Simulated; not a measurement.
Response to strain in hypothetical Pm-3n InP

The reference is InP (space group Pm-3n, No. 223; a = 7.334 Å; a hypothetical phase, not in the database extracts checked). Axes: x, y, z lie along the cube axes.

Strains are applied to the cell and any free atomic positions relax; under biaxial strain the out-of-plane vector relaxes too.

Levels (PAW): PBE (420 eV, no spin-orbit coupling); PBEsol (420 eV, no spin-orbit coupling).

The base cell above is that of PBE; each level relaxes its own structures.

```json
[
 {"case": "biaxial strain +1.10 %, plane normal [001], relaxed out of plane", "band gap, PBE": "0.29 eV", "band gap, PBEsol": "0.43 eV"},
 {"case": "uniaxial strain ε_zz = +0.19 %", "band gap, PBE": "0.48 eV", "band gap, PBEsol": "0.63 eV"},
 {"case": "strain tensor (xx, yy, zz, yz, xz, xy) = (−1.09, +2.82, −1.69, −1.14, +0.29, −0.59) %", "band gap, PBE": "0.29 eV", "band gap, PBEsol": "0.42 eV"},
 {"case": "tensor shear ε_yz = +0.72 %", "band gap, PBE": "0.47 eV", "band gap, PBEsol": "0.62 eV"}
]
```

PBE lies below PBEsol in every row, by a nearly constant amount of at most about 0.15 eV. Near ties aside, they put the cases in the same order.

Whether these cells are dynamically stable was not tested. A zero or small gap of InP under strain tensor (xx, yy, zz, yz, xz, xy) = (−1.09, +2.82, −1.69, −1.14, +0.29, −0.59) % and InP under biaxial strain +1.10 %, plane normal [001], relaxed out of plane can be the functional's error rather than a property of the material.
